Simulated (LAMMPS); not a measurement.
LAMMPS 22 Jul 2025, classical MD, SNAP (Mo_Zuo_JPCA2020.snapcoeff): Mo, 1024 atoms.

```yaml
task: MD, nve
potential: SNAP, Mo_Zuo_JPCA2020.snapcoeff Mo_Zuo_JPCA2020.snapparam
copies_of_the_repeat_unit: 8×8×8
shape (slab and sphere leave vacuum in the box): bulk
steps: 400
timestep: 1 fs
thermo: 50
newton: on (default)
atom_modify sort (bins of 2 Å where set): 1000 (default)
comm_style: brick (default)
box: 25.2 × 25.2 × 25.2 Å
start: generated bcc lattice, warmed in an untimed run
```

All runs start from one configuration, warmed at this fixed volume for 300 steps under a thermostat at 1600 K. The run at a skin of 2 Å has a mean temperature of 1670 K and a mean pressure of 11.8 GPa.

One run each, on a shared machine, so no times are given.

With neigh_modify every 1 delay 0 check yes, skins of 0.1, 0.3, 0.5, 1, 1.5, 2, 3 Å were run. Further schedules:
- skin 1 Å, every 20 delay 0 check no
- skin 2 Å, every 10 delay 0 check yes
- skin 0.3 Å, every 10 delay 0 check yes
- skin 0.3 Å, every 1 delay 10 check yes
- skin 2 Å, every 1 delay 10 check yes
- skin 0.3 Å, every 20 delay 0 check no
- skin 2 Å, every 100 delay 0 check no

A schedule rebuilds too seldom if it shows a dangerous build, rebuilds less often than the check at every step does at that skin, or fails.

### Question
Which schedules can miss pairs here, and how do rebuilds depend on the skin?

### Answer
With the check at every step the rebuilds are 105 at 0.1 Å, 39 at 0.3 Å, 24 at 0.5 Å, 11 at 1 Å, 6 at 1.5 Å, 0 at 2 Å, 0 at 3 Å. Too seldom: skin 0.3 Å, every 10 delay 0 check yes; skin 0.3 Å, every 1 delay 10 check yes; skin 0.3 Å, every 20 delay 0 check no.

```csv
setting,rebuilds,dangerous builds,list entries an atom,change of the total energy (meV/atom)
"skin 0.1 Å, every 1 delay 0 check yes",105,—,25.2,−0.0031
"skin 0.3 Å, every 1 delay 0 check yes",39,—,26.5,−0.0031
"skin 0.5 Å, every 1 delay 0 check yes",24,—,31.6,−0.0031
"skin 1 Å, every 1 delay 0 check yes",11,—,56.2,−0.0031
"skin 1.5 Å, every 1 delay 0 check yes",6,—,58.7,−0.0031
"skin 2 Å, every 1 delay 0 check yes",0,—,65.3,−0.0031
"skin 3 Å, every 1 delay 0 check yes",0,—,118,−0.0031
"skin 1 Å, every 20 delay 0 check no",20,not counted,56.2,−0.0031
"skin 2 Å, every 10 delay 0 check yes",0,0,65.3,−0.0031
"skin 0.3 Å, every 10 delay 0 check yes",33,26,26.5,−0.0029
"skin 0.3 Å, every 1 delay 10 check yes",38,27,26.6,−0.0031
"skin 2 Å, every 1 delay 10 check yes",0,0,65.3,−0.0031
"skin 0.3 Å, every 20 delay 0 check no",20,not counted,26.5,−0.0021
"skin 2 Å, every 100 delay 0 check no",4,not counted,65.4,−0.0031
```

Where the energy changes as in the checked runs, the late rebuilds cost nothing that shows in this run. List entries are as LAMMPS prints them (Ave neighs/atom).
